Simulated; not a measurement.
# Worked sum: energy change on adding H to slab B from H2 (gas)

Consider the energy change on adding H to slab B from H2 (gas). Reaction: cell B + 1/2 H2 (gas) → cell A. The sign is products less reactants.

A: a layer of WSe2 (P6₃/mmc), 49 atoms, hexagonal cell of 13.12 Å (149.0 Å²), symmetry P3m1 within 0.02 Å, 5.1 Å thick under 15 Å of vacuum, in-plane vectors held at the crystal's; planes from bottom to top: Se16 | W16 | Se16 | H; added, foreign or displaced atoms, above the top plane: H bound to 1 Se at 1.76 Å; against B it holds H more, on a cell with 16 atoms a plane. Spin state of A with PBE: net moment 1.0 μB a cell.

B: a layer of WSe2 (P6₃/mmc), 48 atoms, hexagonal cell of 13.12 Å (149.0 Å²), symmetry P-6m2 within 0.02 Å, 3.4 Å thick under 16 Å of vacuum, in-plane vectors held at the crystal's; planes from bottom to top: Se16 | W16 | Se16; all atoms within 0.5 Å of the crystal's sites, so no reconstruction; spin state with PBE: run without spin.

Method: PAW, neutral cells at 0 K with nuclei at rest, on structures from PBE+D3(BJ). The program runs with its default PAW set. Other levels take these structures. The lattices are those relaxed with PBE+D3(BJ), so at other levels the solids can be strained, which adds to the spread. Larger cells are relaxed from a start prepared with the learned potential CHGNet till forces fall under 0.03 eV/Å, which some starts already meet. The PAW files were made for PBE and serve at the other functionals too. Space groups of crystals are read within 0.01 Å. The runs are scalar-relativistic, without spin-orbit coupling. No Hubbard U is applied. No search over spin orders was made beyond those shown. Cell A has symmetry P3m1 within 0.02 Å and got no random move, so less symmetric positions, which may lie lower, weren't tried.

Total energies of the cells in eV, at zero smearing width. They compare only within one column; the weights balance every element.

```json
[
 {"cell": "A: WSe2(0001) layer with H", "atoms": "49", "weight": "+1", "r2SCAN+D4": "-341704.29785", "RPBE": "-341604.39750"},
 {"cell": "B: WSe2(0001) layer", "atoms": "48", "weight": "−1", "r2SCAN+D4": "-341690.69218", "RPBE": "-341590.73025"},
 {"cell": "H2 (gas)", "atoms": "2", "weight": "−1/2", "r2SCAN+D4": "-31.89039", "RPBE": "-32.07149"}
]
```

r2SCAN+D4: (-341704.29785) − (-341690.69218) − 1/2 × (-31.89039) = 2.340 eV.

RPBE: (-341604.39750) − (-341590.73025) − 1/2 × (-32.07149) = 2.368 eV.

What follows from the r2SCAN+D4 value: Per mole of the reaction as written, 2.340 eV × 96.485 = 225.8 kJ.
